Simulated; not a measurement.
The structure below was relaxed with PBEsol (PAW; 420 eV plane waves; spin-orbit coupling left out).

```
La
1.0
    0.00000     2.56425     2.56425
    2.56425     0.00000     2.56425
    2.56425     2.56425     0.00000
La
1
Direct
  0.00000   0.00000   0.00000
```

Find the space group and the Wyckoff positions.

Space group Fm-3m (No. 225); a = 5.129 Å, b = 5.129 Å, c = 5.129 Å, α = 90.00°, β = 90.00°, γ = 90.00°

```csv
atom,site,symmetry,x,y,z
La,4a,m-3m,0.0000,0.0000,0.0000
```

No phonon test of stability was made. The final runs are not spin-polarised. The cell was made from Yb by this change: Yb → La. This is not the structure that La has at room temperature and ambient pressure.
